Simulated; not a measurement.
Step 1 of the relaxation of N interstitial in Al3Sc (Pm-3m), charge 0: positions (Å) and forces (eV/Å). Calculation: PBE, PAW (plane waves to 420 eV). 5×5×5 Γ-centred k-points, no spin polarisation. The relaxation began from host sites. No random moves were made, so the site's symmetry is held. Other starts of this defect can end lower.

```
33
Lattice="8.2121 0.0000 0.0000 0.0000 8.2121 0.0000 0.0000 0.0000 8.2121" Properties=species:S:1:pos:R:3:forces:R:3 pbc="T T T"
Sc     0.0000     0.0000     0.0000   -0.2549   -0.2549   -0.2549
Al     0.0000     2.0530     2.0530   -0.1028    0.0000    0.0000
Al     2.0530     0.0000     2.0530    0.0000   -0.1028    0.0000
Al     2.0530     2.0530     0.0000    0.0000    0.0000   -0.1028
Sc     0.0000     0.0000     4.1060   -0.2549   -0.2549    0.2549
Al     0.0000     2.0530     6.1591   -0.0138    0.0000    0.0000
Al     2.0530     0.0000     6.1591    0.0000   -0.0138    0.0000
Al     2.0530     2.0530     4.1060    0.0000    0.0000    0.1028
Sc     0.0000     4.1060     0.0000   -0.2549    0.2549   -0.2549
Al     0.0000     6.1591     2.0530   -0.0138    0.0000    0.0000
Al     2.0530     4.1060     2.0530    0.0000    0.1028    0.0000
Al     2.0530     6.1591     0.0000    0.0000    0.0000   -0.0138
Sc     0.0000     4.1060     4.1060   -0.2549    0.2549    0.2549
Al     0.0000     6.1591     6.1591   -0.0569    0.0000    0.0000
Al     2.0530     4.1060     6.1591    0.0000    0.0138    0.0000
Al     2.0530     6.1591     4.1060    0.0000    0.0000    0.0138
Sc     4.1060     0.0000     0.0000    0.2549   -0.2549   -0.2549
Al     4.1060     2.0530     2.0530    0.1028    0.0000    0.0000
Al     6.1591     0.0000     2.0530    0.0000   -0.0138    0.0000
Al     6.1591     2.0530     0.0000    0.0000    0.0000   -0.0138
Sc     4.1060     0.0000     4.1060    0.2549   -0.2549    0.2549
Al     4.1060     2.0530     6.1591    0.0138    0.0000    0.0000
Al     6.1591     0.0000     6.1591    0.0000   -0.0569    0.0000
Al     6.1591     2.0530     4.1060    0.0000    0.0000    0.0138
Sc     4.1060     4.1060     0.0000    0.2549    0.2549   -0.2549
Al     4.1060     6.1591     2.0530    0.0138    0.0000    0.0000
Al     6.1591     4.1060     2.0530    0.0000    0.0138    0.0000
Al     6.1591     6.1591     0.0000    0.0000    0.0000   -0.0569
Sc     4.1060     4.1060     4.1060    0.2549    0.2549    0.2549
Al     4.1060     6.1591     6.1591    0.0569    0.0000    0.0000
Al     6.1591     4.1060     6.1591    0.0000    0.0569    0.0000
Al     6.1591     6.1591     4.1060    0.0000    0.0000    0.0569
N      2.0530     2.0530     2.0530    0.0000    0.0000    0.0000
```

The cell's energy here lies 0.093 eV above the relaxed end, reached after 4 steps.
